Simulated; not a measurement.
```yaml
crystal:
  lattice:
    - [4.38576, 0.00000, 0.00000]
    - [-2.19288, 3.79818, 0.00000]
    - [0.00000, 0.00000, 43.17971]
  atoms:
    - { symbol: Ga, position: [0.00000, 0.00000, 0.00011] }
    - { symbol: Sb, position: [0.00000, 0.00000, 0.06270] }
    - { symbol: Ga, position: [0.66667, 0.33333, 0.08361] }
    - { symbol: Sb, position: [0.66667, 0.33333, 0.14582] }
    - { symbol: Ga, position: [0.33333, 0.66667, 0.16665] }
    - { symbol: Sb, position: [0.33333, 0.66667, 0.22887] }
    - { symbol: Ga, position: [0.00000, 0.00000, 0.24981] }
    - { symbol: Sb, position: [0.00000, 0.00000, 0.31243] }
    - { symbol: Ga, position: [0.33333, 0.66667, 0.33344] }
    - { symbol: Sb, position: [0.33333, 0.66667, 0.39603] }
    - { symbol: Ga, position: [0.00000, 0.00000, 0.41694] }
    - { symbol: Sb, position: [0.00000, 0.00000, 0.47915] }
    - { symbol: Ga, position: [0.66667, 0.33333, 0.49998] }
    - { symbol: Sb, position: [0.66667, 0.33333, 0.56221] }
    - { symbol: Ga, position: [0.33333, 0.66667, 0.58315] }
    - { symbol: Sb, position: [0.33333, 0.66667, 0.64577] }
    - { symbol: Ga, position: [0.66667, 0.33333, 0.66678] }
    - { symbol: Sb, position: [0.66667, 0.33333, 0.72936] }
    - { symbol: Ga, position: [0.33333, 0.66667, 0.75028] }
    - { symbol: Sb, position: [0.33333, 0.66667, 0.81248] }
    - { symbol: Ga, position: [0.00000, 0.00000, 0.83331] }
    - { symbol: Sb, position: [0.00000, 0.00000, 0.89554] }
    - { symbol: Ga, position: [0.66667, 0.33333, 0.91648] }
    - { symbol: Sb, position: [0.66667, 0.33333, 0.97910] }
```

Calculation: PBE (plane waves to 420 eV, PAW). Scalar-relativistic, without spin–orbit coupling; with elements this heavy it can move edges by tenths of an eV. Its k-point mesh 12×12×2, Fermi–Dirac width 0.01 eV.

Question: Which polytype is this, and how does it compare with the cubic form?

Answer: GaSb 12R (hcch), stacking ACBABACBCBAC, hexagonality 50 %, space group R3m (a stacking that need not occur in nature); +6.4 meV/atom against 3C, layer spacing over a = 0.8205 (ideal 0.8165), PBE gap 0.00 eV.
